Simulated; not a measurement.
Phonons of NaNbO3 (cubic perovskite, Pm-3m) at temperature

Method: the stochastic self-consistent harmonic approximation in a 2×2×2 supercell, DFT at the PBEsol level. The cell was generated from a structure type, relaxed within its symmetry, and need not be the phase found at ambient conditions. The cell is fixed at its relaxed static size. Melting and transitions to other phases are not modelled. No magnetic order is allowed for. Frequencies in cm⁻¹ at q = (0.00, 0.00, 0.50) (fractions of the primitive reciprocal vectors), each column in ascending order, rows equal in every column written once; i marks an imaginary mode. The auxiliary (Gaussian) frequencies are positive by construction; the free-energy Hessian decides stability.

```tsv
harmonic	Gaussian 300 K	Hessian 300 K	Gaussian 1000 K	Hessian 1000 K
115i	80	74	95	85
79	131	122	156	141
92	170	153	191	177
92	170	153	207	183
147	171	163	207	183
193	238	228	248	230
232	240	228	252	234
287	298	289	303	291
439	445	431	451	430
507	520	512	539	520
862	834	797	841	787
```

| Quantity | Value |
|---|---|
| pressure at 300 K in this cell | -0.52 ± 0.05 GPa |
| pressure at 1000 K in this cell | 1.40 ± 0.08 GPa |
| pressure near 300 K by path-integral sampling of the fitted surface | -1.94 GPa |
| pressure near 1000 K by path-integral sampling of the fitted surface | 0.49 GPa |
| static pressure | 0.01 GPa |

Over all wave vectors of the supercell the softest harmonic mode is 184i cm⁻¹ at q = (0.00, 0.00, 0.00); the softest of the Hessian is 21 cm⁻¹ at q = (0.00, 0.50, 0.50) at 300 K (error 6; the run's verdict: undecided), 59 cm⁻¹ at q = (0.00, 0.50, 0.50) at 1000 K (error 2; the run's verdict: stable). A stable verdict is local, and a supercell this small can stiffen soft modes, so the symmetric phase can look stable where the real crystal is distorted.
